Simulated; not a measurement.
# Migration barriers: interstitial H in LaNbO4 (I4_1/a), charge state +1

Defect migration in LaNbO4 (I4_1/a): interstitial H, charge state +1. Calculation: PBE, PAW (plane waves to 420 eV).

The host is the tetragonal high-temperature (scheelite) phase; at room temperature LaNbO4 is monoclinic. Cell of 96 host sites held at the relaxed PBE lattice of the tetragonal phase; the Γ point alone; Fermi-Dirac width 0.01 eV, spin-restricted; finite-size errors left in. No zero-point or tunnelling terms. Spin-orbit coupling is left out. The charge state is imposed; whether it is stable for some Fermi level was not computed. Sites that were not tried may lie lower.

Barriers: single points on a 2×2×2 k-point mesh shifted by half a step at the bands' geometries.

```
Route                                        Start site over the lowest site run (eV)  Hop (Å)  Forward barrier (eV)  Backward barrier (eV)  Neighbours at the start  Neighbours at the saddle  Saddle order  Forward, on the band's own sampling (eV)
-------------------------------------------  ----------------------------------------  -------  --------------------  ---------------------  -----------------------  ------------------------  ------------  ----------------------------------------
several atoms move together, H the farthest                                      0.00     2.13                  0.43                   0.38   O at 1.00, O at 1.80 Å    O at 1.22, O at 1.24 Å   not checked                                      0.43
```

Paths come from nudged elastic bands with a climbing image.   A further band (several atoms move together, H the farthest, 1.16 Å) gave 0.22 eV forward on its own sampling, 0.27 eV above the lowest site run, but its whole barrier lies in one image, so it is not taken as a result.
